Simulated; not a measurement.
## By hand: energy of one form of GeO2 over another

Subject: the energy of one form of GeO2 over another. The value is E(A) − E(B), in meV per atom.

A: GeO2 (quartz type, P3₂21), 9 atoms in the cell. Conventional cell: a = b = 5.092 Å, c = 5.769 Å, α = β = 90.00°, γ = 120.00°.

B: GeO2 (rutile, P4₂/mnm), 6 atoms in the cell. Conventional cell: a = b = 4.488 Å, c = 2.905 Å, α = β = γ = 90.00°.

Method: PAW, neutral cells at 0 K with nuclei at rest, on structures from PBE. The program runs with its PAW set soft_1. Other levels take these structures, unless marked own geometry. The lattices are those relaxed with PBE, so at other levels the solids can be strained, which adds to the spread. A dispersion term (D3(BJ), or D4 for r2SCAN) was computed beside these levels and is taken off wherever the name lacks it.

Total energies of the cells in eV, at zero smearing width. They compare only within one column; the weights balance every element.

```csv
cell,atoms,weight,r2SCAN,r2SCAN (own geometry)
A: GeO2 (quartz type),9,+1,-16320.36369,-16320.49088
B: GeO2 (rutile),6,−3/2,-10880.55648,-10880.64481
```

r2SCAN: (-16320.36369) − 3/2 × (-10880.55648) = 0.471 eV; dividing by 9 atoms gives 52 meV/atom.

r2SCAN (own geometry): (-16320.49088) − 3/2 × (-10880.64481) = 0.476 eV; dividing by 9 atoms gives 53 meV/atom.

What follows from the r2SCAN value: Against the thermal energy at 300 K, k_BT = 25.9 meV, the difference of 52.3 meV per atom is 2.0 k_BT. To turn the order at 1000 K, where k_BT = 86.2 meV, the higher one would need 0.61 k_B per atom more entropy.
